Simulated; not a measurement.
zinc blende BeTe, (110) cell, strained to ZnSe (held in plane at the lattice of ZnSe): strain +1.22 and +1.21 % in plane, -0.54 % along the normal after relaxing.

```xyz
4
Lattice="4.0540 0.0000 0.0000 0.0000 5.7322 0.0000 0.0000 0.0000 3.9833" Properties=species:S:1:pos:R:3 pbc="T T T"
Be     0.0000     0.0057     0.0000
Te     2.0270     1.4274     0.0000
Be     2.0270     2.8717     1.9916
Te     0.0000     4.2935     1.9916
```

Levels used, each named beside its values: PBE (plane waves to 420 eV, PAW); r2SCAN (plane waves to 500 eV, PAW); PBE with spin-orbit coupling (plane waves to 420 eV, PAW); HSE06 (plane waves to 420 eV, PAW); HSE06 with spin-orbit coupling (plane waves to 420 eV, PAW). Geometries and values that name no level are of the first. Values not marked SOC have no spin–orbit coupling. Its k-point mesh 8×6×8, Fermi–Dirac width 0.01 eV. HSE06 ran on meshes of its own (5×4×5, 4×3×4); its edges and gaps are taken over the mesh and over extra points off it, mostly where PBE has its edges.

All levels ran on one geometry.

```tsv
level	mesh	gap (eV)	valence edge over the mean potential (eV)	conduction edge (eV)
PBE	8×6×8	1.97	0.88	2.86
r2SCAN	8×6×8	2.32	0.72	3.04
HSE06	5×4×5	?	?	?
PBE+SOC	8×6×8	1.72	1.14	2.86
HSE06+SOC	4×3×4	?	?	?
```

Q: Fill in the missing entries.

A: 
- HSE06, gap (eV): 2.65
- HSE06, valence edge over the mean potential (eV): 0.43
- HSE06, conduction edge (eV): 3.08
- HSE06+SOC, gap (eV): 2.37
- HSE06+SOC, valence edge over the mean potential (eV): 0.71
- HSE06+SOC, conduction edge (eV): 3.08
